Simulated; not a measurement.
Take MgSe in the rock salt structure (space group Fm-3m, No. 225; a = 5.472 Å) as the base. Axes: x, y, z lie along the cube axes.

Calculations: plane-wave PAW DFT at the r2SCAN level (unnamed code 500 eV), scalar-relativistic without spin-orbit coupling.

Before the change:

```
Item                   Value
-------------------  -------
Band gap             2.48 eV
Smallest direct gap  3.44 eV
```

The change: a pure shear with ε_xy = ε_yx = 0.0200, atoms relaxed at fixed cell.

Task: Predict the new energy relative to the base, band gap, stress and smallest direct gap.

Result: The energy grows by 5.0 meV/atom; the band gap decreases by 0.25 eV to 2.23 eV; the stress (xx, yy, zz, yz, xz, xy; compression positive) is (0.07, 0.07, -0.06, 0.00, 0.00, -1.94) GPa; the smallest direct gap shrinks by 0.23 eV to 3.21 eV.

The cells carry an imposed strain or load. Stability against distortions was not tested.
